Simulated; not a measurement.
The parent structure is ZrSe2 in the CdI2 type structure (space group P-3m1, No. 164; a = 3.660 Å, c = 5.841 Å; layered, stacked along the Cartesian z axis; relaxed with 0.1 eV smearing). Axes: x lies along a and z along c of the hexagonal cell.

Computed with PBEsol-D3(BJ), no spin-orbit coupling. At this level the relaxed cell is clearly smaller than the measured one along both a and c, with the layers too close together, and its bands overlap, whereas real ZrSe2 is a semiconductor. The stresses below belong to this compact, semimetallic state and needn't match the stiffness of the real layered crystal.

The change: every lattice vector is shortened by 2.50 %; the atoms relax in the strained cell.

### Question
Predict the stress tensor and what it implies for the stiffness.

### Answer
Stress of the strained cell less that of the base (GPa, compression positive):
```
    4.5     0.0     0.0
    0.0     4.5     0.0
    0.0     0.0     4.2
```

Then B = −ΔP/(ΔV/V₀) with ΔV/V₀ = -0.0731 gives secant stiffness values (nonlinear terms included at this strain): B (at held cell shape, above the free-shape value) ≈ 60 GPa.

As a check, the harmonic strain energy −½ V₀ Δσ:ε is 23 meV/atom; the computed energy rise is 21 meV/atom.

No phonon test of stability was made. All final runs are without spin polarisation.
